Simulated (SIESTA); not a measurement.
Input and output of a self-consistent single point for HfS2 (P-3m1, 3 atoms in the cell) (SIESTA)

Method: SIESTA 5.4.2 with GGA PBE, numerical atomic orbitals TZP, PseudoDojo PBE standard norm-conserving potentials (rewritten from UPF to PSML).

Input:

```
# files in the folder: Hf.psml S.psml (PseudoDojo PBE standard)
SystemName  HfS2
SystemLabel HfS2

NumberOfAtoms                3
NumberOfSpecies              2
%block ChemicalSpeciesLabel
  1 72 Hf
  2 16 S
%endblock ChemicalSpeciesLabel
LatticeConstant              3.617094 Ang
%block LatticeVectors
     1.000000000    0.000000000    0.000000000
    -0.500000000    0.866025323    0.000000000
     0.000000000    0.000000000    1.663770972
%endblock LatticeVectors
AtomicCoordinatesFormat      ScaledCartesian
%block AtomicCoordinatesAndAtomicSpecies
     0.000000000    0.000000000    0.000000000  1
     0.500000500    0.288674819    1.271037834  2
    -0.000000500    0.577350504    0.392733138  2
%endblock AtomicCoordinatesAndAtomicSpecies

XC.functional                GGA
XC.authors                   PBE
PAO.BasisSize                TZP
PAO.EnergyShift              0.01 Ry
MeshCutoff                   400 Ry
%block kgrid.MonkhorstPack
    7   0   0  0.0
    0   7   0  0.0
    0   0   4  0.0
%endblock kgrid.MonkhorstPack
OccupationFunction           FD
ElectronicTemperature        10 K

MaxSCFIterations             150
SCF.Mixer.Method             Pulay
SCF.Mixer.Weight             0.2
SCF.Mixer.History            8
SCF.DM.Tolerance             1.0E-05
Diag.ParallelOverK           true
WriteForces                  true
```

Output (repeated stretches shortened):

```
reinit: Reading from file input.fdf

reinit: System Name: HfS2
reinit: System Label: HfS2

coor:   Atomic-coordinates input format  =     Cartesian coordinates
coor:                                          (in units of alat)

siesta: Atomic coordinates (Bohr) and species
siesta:      0.00000   0.00000   0.00000  1        1
siesta:      3.41766   1.97318   8.68795  2        2
siesta:     -0.00000   3.94637   2.68446  2        3

siesta: System type = bulk

initatomlists: Number of atoms, orbitals, and projectors:      3    59    68

siesta: ******************** Simulation parameters ****************************
redata: Spin configuration                          = none
redata: Time-Reversal Symmetry                      = T
redata: Number of Atomic Species                    =        2
redata: Mesh Cutoff                                 =   400.0000 Ry
redata: Net charge of the system                    =     0.0000 |e|
redata: Min. number of SCF Iter                     =        0
redata: Max. number of SCF Iter                     =      150
redata: SCF convergence failure will abort job
redata: SCF mix quantity                            = Hamiltonian
redata: Mix DM or H after convergence               =   F
redata: Recompute H after scf cycle                 =   F
redata: Mix DM in first SCF step                    =   T
redata: No kicks to SCF
redata: DM Mixing Weight for Kicks                  =     0.5000
redata: Require Harris convergence for SCF          =   F
redata: Harris energy tolerance for SCF             =     0.000100 eV
redata: Require DM convergence for SCF              =   T
redata: DM tolerance for SCF                        =     0.000010
redata: Require EDM convergence for SCF             =   F
redata: EDM tolerance for SCF                       =     0.001000 eV
redata: Require H convergence for SCF               =   T
redata: Hamiltonian tolerance for SCF               =     0.001000 eV
redata: Require (free) Energy convergence for SCF   =   F
redata: (free) Energy tolerance for SCF             =     0.000100 eV
redata: Using DFT-D3 dispersion                     =   F
redata: Using Saved Data (generic)                  =   F
redata: Method of Calculation                       = Diagonalization
redata: Electronic Temperature                      =    10.0000 K
redata: Number of TDED substeps                     =        3
redata: Dynamics option                             = Single-point calculation
redata: Save all siesta data in one NC              =   F
redata: ***********************************************************************

%block SCF.Mixers
  Pulay
%endblock SCF.Mixers

%block SCF.Mixer.Pulay
  # Mixing method
  method pulay
  variant stable

  # Mixing options
  weight 0.2000
  weight.linear 0.2000
  history 8
%endblock SCF.Mixer.Pulay

DM_history_depth set to one: no extrapolation allowed by default for geometry relaxation
Size of DM history Fstack: 1
Total number of electrons:    24.000000
Total ionic charge:    24.000000

* ProcessorY, Blocksize:    1  60

* Orbital distribution balance (max,min):    59    59

k-point displ. along   3 input, could be:     0.00    0.50
 Kpoints in:          112 . Kpoints trimmed:          102

siesta: k-grid: Number of k-points = 102
siesta: k-points from Monkhorst-Pack grid
siesta: k-cutoff (effective) =    12.036 Ang
siesta: k-point supercell and displacements
siesta: k-grid:     7     0     0      0.000
siesta: k-grid:     0     7     0      0.000
siesta: k-grid:     0     0     4      0.000

diag: Algorithm                                     = D&C
diag: Parallel over k                               =   F
diag: Use parallel 2D distribution                  =   F
diag: Parallel block-size                           = 60
diag: Parallel distribution                         =     1 x     1
diag: Used triangular part                          = Lower
diag: Absolute tolerance                            =  0.100E-15
diag: Orthogonalization factor                      =  0.100E-05
diag: Memory factor                                 =  1.0000

superc: Internal auxiliary supercell:     7 x     7 x     3  =     147
superc: Number of atoms, orbitals, and projectors:    441   8673   9996

                        Single-point calculation

superc: Internal auxiliary supercell:     7 x     7 x     3  =     147
superc: Number of atoms, orbitals, and projectors:    441   8673   9996

outcell: Unit cell vectors (Ang):
        3.617094    0.000000    0.000000
       -1.808547    3.132495    0.000000
        0.000000    0.000000    6.018016

outcell: Cell vector modules (Ang)   :    3.617094    3.617094    6.018016
outcell: Cell angles (23,13,12) (deg):     90.0000     90.0000    120.0000
outcell: Cell volume (Ang**3)        :     68.1873
new_DM -- step:     1
Initializing Density Matrix...

Attempting to read DM from file... Failed...
DM filled with atomic data:

InitMesh: MESH = 40 x 40 x 80 = 128000
InitMesh: Mesh cutoff (required, used) =   400.000   450.652 Ry

stepf: Fermi-Dirac step function

        iscf     Eharris(eV)        E_KS(eV)     FreeEng(eV)     dDmax    Ef(eV) dHmax(eV)
   scf:    1    -2128.477338    -2133.565350    -2133.565350  1.437204 -3.811831 11.493030
   scf:    2    -2138.625057    -2136.638657    -2136.638657  0.104108 -3.777440  5.162719
   scf:    3    -2137.424976    -2137.210424    -2137.210424  0.067545 -4.039399  1.080989
   scf:    4    -2137.299671    -2137.273776    -2137.273776  0.023329 -4.349674  0.822853
   scf:    5    -2137.084049    -2137.220031    -2137.220031  0.038406 -4.161304  1.324410
   scf:    6    -2137.312329    -2137.283739    -2137.283739  0.016986 -3.911728  0.173547
   scf:    7    -2137.283397    -2137.283571    -2137.283571  0.000382 -3.916914  0.189557
   scf:    8    -2137.285227    -2137.284967    -2137.284967  0.003403 -3.876599  0.011052
   scf:    9    -2137.284971    -2137.284972    -2137.284972  0.000231 -3.879155  0.001815
   scf:   10    -2137.284972    -2137.284972    -2137.284972  0.000044 -3.878763  0.000463
   scf:   11    -2137.284972    -2137.284972    -2137.284972  0.000010 -3.878870  0.000064
   scf:   12    -2137.284972    -2137.284972    -2137.284972  0.000000 -3.878868  0.000059

SCF Convergence by DM+H criterion
max |DM_out - DM_in|         :     0.0000004863
max |H_out - H_in|      (eV) :     0.0000586562
SCF cycle converged after 12 iterations

Using DM_out to compute the final energy and forces

siesta: E_KS(eV) =            -2137.2850

siesta: E_KS - E_eggbox =     -2137.2850

siesta: Atomic forces (eV/Ang):
     1    0.000000    0.000000    0.000000
     2    0.000001   -0.000001   -0.502980
     3   -0.000001    0.000001    0.502980
   Tot    0.000000    0.000000   -0.000000
   Max    0.502980
   Res    0.237107    sqrt( Sum f_i^2 / 3N )
   Max    0.502980    constrained

Stress tensor Voigt[x,y,z,yz,xz,xy] (kbar):      -26.73      -26.72      -27.08       -0.00        0.00        0.01
(Free)E + p*V (eV/cell)    -2136.1426
Target enthalpy (eV/cell)    -2137.2850

siesta: Program's energy decomposition (eV):
siesta: Ebs     =      -503.823062
siesta: Eions   =      2977.468708
siesta: Ena     =       613.142009
siesta: Ekin    =       602.478756
siesta: Enl     =       158.497002
siesta: Eso     =         0.000000
siesta: Edftu   =         0.000000
siesta: DEna    =        24.345870
siesta: DUscf   =         1.260674
siesta: DUext   =         0.000000
siesta: Ex      =      -517.651733
siesta: Ec      =       -41.888843
siesta: Exc     =      -559.540575
siesta: Eharris =     -2137.284972
siesta: Etot    =     -2137.284972
siesta: FreeEng =     -2137.284972

siesta: Atomic forces (eV/Ang):
siesta:      1    0.000000    0.000000    0.000000
siesta:      2    0.000001   -0.000001   -0.502980
siesta:      3   -0.000001    0.000001    0.502980
siesta: ----------------------------------------
siesta:    Tot    0.000000    0.000000   -0.000000

siesta: Stress tensor (static) (eV/Ang**3):
siesta:    -0.016683    0.000006    0.000000
siesta:     0.000006   -0.016676   -0.000000
siesta:     0.000000   -0.000000   -0.016899

siesta: Cell volume =         68.187304 Ang**3

siesta: Pressure (static):
siesta:                Solid            Molecule  Units
siesta:           0.00018246          0.00026754  Ry/Bohr**3
siesta:           0.01675294          0.02456437  eV/Ang**3
siesta:          26.84117100         39.35645364  kBar
```

The run converged in 12 iterations.

The starting cell comes from a database of computed structures (which also holds hypothetical and non-ambient phases and stackings), without a prior relaxation at this level. Its lattice was rescaled by a random factor within 2.5 % of one. Values carry the incompleteness of an atom-centred basis.
